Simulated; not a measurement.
The reference is CsPbBr$_{3}$ in the cubic perovskite structure (space group Pm-3m, No. 221; a = 6.003 Å). Axes: x, y, z lie along the cube axes.

Computed with PBE (plane waves to 420 eV, PAW, no spin-orbit coupling).

For the base:

Hole mass: 0.18 mₑ (at R)
Band gap: 1.78 eV

Perturbation: uniaxial strain ε_zz = +2.40 %, all other strain components held at zero, atoms relaxed at fixed cell.

**Question.** How does this affect the hole mass?

**Answer.** The hole mass changes from 0.18 mₑ (at R) to 0.22 mₑ along z, 0.18 mₑ across (at R).

**Question.** What happens to the stress?

**Answer.** The stress (xx, yy, zz, yz, xz, xy; compression positive) is (-0.15, -0.15, -0.88, 0.00, 0.00, 0.00) GPa.

**Question.** What does the calculation give for the band gap after the change?

**Answer.** The band gap decreases by 0.02 eV to 1.76 eV.

With Pb present, leaving out spin-orbit coupling can change the band edges. Masses are band curvatures over ±0.01 Å⁻¹ around the edge. Whether these cells are dynamically stable was not tested. Many cubic perovskites are stable only at high temperature; tilts and polar distortions were not tested. This is not the structure that CsPbBr3 has at room temperature and ambient pressure.

The program is a quantum-chemistry and plane-wave code.
